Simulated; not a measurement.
WSi2: response to strain

The reference is WSi2 (space group I4/mmm, No. 139; a = 3.229 Å, c = 7.870 Å; relaxed with 0.1 eV smearing). Axes: x, y, z lie along a, b, c of the conventional cell.

Strains are applied to the cell and any free atomic positions relax.

Levels (PAW, earlier PAW set): PBE (420 eV, no spin-orbit coupling); PBEsol (420 eV, spin-orbit coupling left out).

The base cell above is that of PBE; each level relaxes its own structures.

Notes on the quantities. pressure: mean of the normal stresses, compression positive.

```tsv
case	pressure, PBE	pressure, PBEsol
uniaxial strain ε_zz = +4.45 %	-8.7 GPa	[?]
strain tensor (xx, yy, zz, yz, xz, xy) = (+1.29, −0.68, −0.06, +0.01, −0.27, +1.60) %	-0.8 GPa	-0.8 GPa
strain tensor (xx, yy, zz, yz, xz, xy) = (+1.17, +1.44, −2.72, −0.31, −0.55, −1.59) %	1.9 GPa	[?]
```

Q: Some entries are withheld; estimate them.

A: 
- uniaxial strain ε_zz = +4.45 %, pressure, PBEsol: -9.3 GPa
- strain tensor (xx, yy, zz, yz, xz, xy) = (+1.17, +1.44, −2.72, −0.31, −0.55, −1.59) %, pressure, PBEsol: 2.0 GPa

The two levels differ by at most about 0.6 GPa. They put the cases in the same order.

No phonon test of stability was made. All final runs are without spin polarisation.
